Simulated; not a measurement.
InP in the zinc blende type, held in plane at the (001) lattices named and relaxed along the normal. Left out are strains over 5 % and unequal in-plane strains.

Values marked by level come from PBE (plane waves to 420 eV, PAW); r2SCAN (plane waves to 500 eV, PAW); PBE with spin-orbit coupling (plane waves to 420 eV, PAW); HSE06 (plane waves to 420 eV, PAW); HSE06 with spin-orbit coupling (plane waves to 420 eV, PAW). Geometries and values that name no level are of the first. Values not marked SOC have no spin–orbit coupling; PBE gaps are too small against experiment. HSE06 ran on meshes of its own (5×5×3, 4×4×3, 5×5×4); its edges and gaps are taken over the mesh and over extra points off it, mostly where PBE has its edges.

```
in-plane lattice of  in-plane strain (%)  strain along the normal (%)
-------------------  -------------------  ---------------------------
GaAs -1 %                         -4.510                         4.63
AlAs                              -3.850                         3.97
GaAs                              -3.550                     withheld
Ge                                -3.230                         3.33
InP -2 %                          -1.970                         2.05
GaAs +2 %                         -1.620                         1.68
InAs -3 %                         0.7800                        -0.86
InP +1 %                           1.030                        -1.11
InP +3 %                           3.030                        -3.28
InAs                               3.900                        -4.23
GaSb                               4.410                        -4.80
AlSb                               4.510                        -4.90
```

Question: Fit y = a + b x to the rows shown by least squares, with x the second column and y the third, and predict the withheld row.

Answer: The fit gives a = -0.081 and b = -1.06, with a root-mean-square miss of 0.042 on the rows shown. At x = -3.550 it predicts 3.68; the run gives 3.66, a miss of +0.02.
